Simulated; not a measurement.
A structure of zinc blende CdSe, (110) cell, strained to CdS (CdSe held in this type, which need not be the stable form; held in plane at the lattice of CdS) off equilibrium:

```xyz
4
Lattice="4.1902 0.0000 0.0000 0.0000 5.9253 0.0000 0.0000 0.0000 4.5140" Properties=species:S:1:pos:R:3 pbc="T T T"
Cd     0.0000     0.0000     0.0000
Se     2.0951     1.4813     0.0000
Cd     2.0951     2.9626     2.2570
Se     0.0000     4.4440     2.2570
```

All values below come from PBE (plane waves to 420 eV, PAW). Scalar-relativistic, without spin–orbit coupling. Its k-point mesh 7×5×7, Fermi–Dirac width 0.01 eV.

### Question
What forces act on the atoms (eV/Å, in the order given), and what is the pressure?

### Answer
| atom | Fx | Fy | Fz |
|---|---|---|---|
| Cd1 | 0.000 | -0.513 | 0.000 |
| Se2 | 0.000 | 0.513 | 0.000 |
| Cd3 | 0.000 | -0.513 | 0.000 |
| Se4 | 0.000 | 0.513 | 0.000 |

Pressure: 3.42 GPa.
